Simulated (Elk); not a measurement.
# Several settings converged on SnTe (I4mm, 2 atoms in the cell)

```xyz
2
Lattice="0.0000 3.1442 3.1442 3.1442 0.0000 3.1442 3.1442 3.1442 0.0000" Properties=species:S:1:pos:R:3 pbc="T T T"
Sn     0.0000     0.0000     0.0500
Te     3.1442     3.1442     3.1442
```

Base method: PBEsol, all-electron FP-LAPW, Elk's shipped species files, LAPW+lo basis (Elk).

Base settings: xctype = 22; rgkmax = 8; swidth = 0.000367493 Ha; ngridk = 3 3 3; gmaxvr = 14 1/bohr; nxoapwlo = 1; maxscl = 100.

Core times come from one kind of shared machine, to one figure; runs under 30 s give none.

**The k-point mesh**

The second cell is the first with its lattice scaled by 0.98.

Only quantities that move along the ladder and can be compared are tabulated.

```tsv
ngridk	free energy less the last step's (meV/atom)	energy of the compressed cell less the first (meV/atom)
2 2 2	942.58	75.95
3 3 3	-52.11	20.85
4 4 4	-9.42	12.05
5 5 5	-4.56	13.53
6 6 6	-0.97	16.44
7 7 7	-3.00	14.24
8 8 8	1.80	14.41
9 9 9	0.00	14.43
```

Coarsest ngridk that holds the free energy within 5 meV/atom of the last step, with all finer ones: 5 5 5; the step before is off by 9.4 meV/atom.

Coarsest ngridk that holds the energy of the compressed cell less the first within 0.2 meV/atom of the last step, with all finer ones: 7 7 7; the step before is off by 2.0 meV/atom.

**Shifted k-point meshes**

In this ladder: vkloff = 0.5 0.5 0.5.

Shifted meshes do not hold Γ, so a gap read on them misses any band edge there.

Only quantities that move along the ladder and can be compared are tabulated.

| ngridk | free energy less the last step's (meV/atom) | gap on the mesh (eV) | core time / last (rough) |
|---|---|---|---|
| 2 2 2 | -327.22 | 2.544 | – |
| 3 3 3 | 36.72 | 0.204 | – |
| 4 4 4 | 2.54 | 0.749 | 0.4 |
| 5 5 5 | -0.48 | 0.211 | 0.6 |
| 6 6 6 | 0.00 | 0.574 | 1 |

Coarsest ngridk that holds the free energy within 5 meV/atom of the last step, with all finer ones: 4 4 4, at about 0.4 of the last step's time; the step before is off by 37 meV/atom.

The gap on the mesh jumps up and down from mesh to mesh; it is no smooth measure of convergence.

**The width of Fermi-Dirac smearing**

The mesh stays at the base's 3 3 3, so the ladder's end is converged at best in this setting alone. That mesh shows a gap of 1.55 eV, where some shifted meshes show about 0.2 eV, so wide smearing looks more harmless here than it would on a dense mesh.

Only quantities that move along the ladder and can be compared are tabulated.

```tsv
swidth	free energy less the last step's (meV/atom)
0.0367493 Ha	-703.63
0.0183747 Ha	-111.07
0.00734986 Ha	-3.94
0.00367493 Ha	-0.05
0.000734986 Ha	0.00
```

Widest swidth that holds the free energy within 5 meV/atom of the last step, with all finer ones: 0.00734986 Ha; the step before is off by 110 meV/atom.

On the base run: the starting cell has typed, rounded lattice constants, without a prior relaxation at this level. Its lattice was rescaled by up to half a per cent. One atom was moved a little off its site on purpose. Spin-orbit coupling is off. Values depend on the basis (sphere radii, cutoffs, local orbitals), which need not be converged. Most of the shifted meshes give a smaller gap than the base run's 1.55 eV, which is not converged in the mesh.
